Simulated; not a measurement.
## Pt: energy against volume

Pt (fcc, Fm-3m, 15.667 Å³/atom at rest, cube axes along x, y and z) under an equal strain ε along all three axes. PBE in a plane-wave DFT program (PAW, default set), 420 eV, 28×28×28 Γ-centred mesh, Fermi-Dirac smearing 0.10 eV; ions are relaxed within the symmetry of each cell.

Here V stands for volume and E for E less E0.

| volume (Å³/atom) | E less E0 (meV/atom) | pressure (GPa) |
|---|---|---|
| 14.746 | 45.23 | 17.60 |
| 14.973 | 24.43 | 12.63 |
| 15.202 | 10.23 | 8.06 |
| 15.433 | 2.22 | 3.86 |
| 15.667 | 0.00 | 0.00 |
| 15.903 | 3.20 | -3.54 |
| 16.142 | 11.47 | -6.77 |
| 16.383 | 24.47 | -9.73 |
| 16.626 | 41.87 | -12.42 |
| 17.120 | ? | ? |

Taking the third-order Birch-Murnaghan form, a cubic in V^(-2/3) for E over the 9 complete rows: With u = V^(-2/3) - 0.160, the rows have u = 0.006297, 0.004612, 0.002954, 0.001324, -0.000286, -0.001870, -0.003435, -0.004974, -0.006488. Least squares gives E = -0.008 + 269.2·u + 1067752·u² + 4841151·u³. Residuals (row less fit): -0.005, 0.010, 0.001, -0.011, -0.002, 0.009, 0.000, -0.004, 0.001; standard error 0.008 (degrees of freedom: 5). Its minimum lies at u = -0.000126, so V0 = (0.159874)^(-3/2) = 15.64. There d²E/du² = 2132000 and d³E/du³ = 2.905e7, so B0 = (4/9) × 15.64^(-7/3) × 2132000 × 0.160218 = 248 GPa (the last factor turns the table's units into GPa).

Task: Estimate the missing E (V = 17.120); what did the run itself give?

Result: u = -0.009456, so E = -0.008 + 269.2 × (-0.009456) + 1067752 × (-0.009456)² + 4841151 × (-0.009456)³ = 88.827 meV/atom. The calculation gives 88.71 meV/atom, 0.117 meV/atom below the prediction (0.1 % of the calculated value). The row lies outside the fitted rows, so this is an extrapolation. From the scatter of the fitted rows alone, a prediction at this place has a standard error of 0.034 meV/atom, so the miss is 3.4 times that.

In a metal these values are sensitive to mesh and smearing; energies are taken to zero smearing, stresses follow the free energy. Other structures, which can take over under pressure, weren't tried. Rows are the converged runs of the series near zero and its far end; series whose fitted rows scatter by over a few per cent of the range, as at a crossing or softening among them, aren't shown in this form.
